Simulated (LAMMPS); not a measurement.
Size series of Si (diamond structure), shape sphere, heated in steps. The energies above bulk are at 0 K, for spheres as cut from the crystal, before heating. They are not the lowest for their size: on heating, the spheres rearrange to lower potential energies, the two smaller ones most.

All values are model results, not measurements: classical MD, pair style meam/spline, file Si_1.meam.spline (LAMMPS).

| atoms | energy above bulk | atoms mobile from |
|---|---|---|
| 87 | 0.898 eV/atom | 657.9 K |
| 175 | 0.671 eV/atom | 657.9 K |
| 705 | (withheld) | 1265 K (the whole particle melts) |

Question: Fill in the missing entries.

Answer: 
- 705, energy above bulk: 0.432 eV/atom
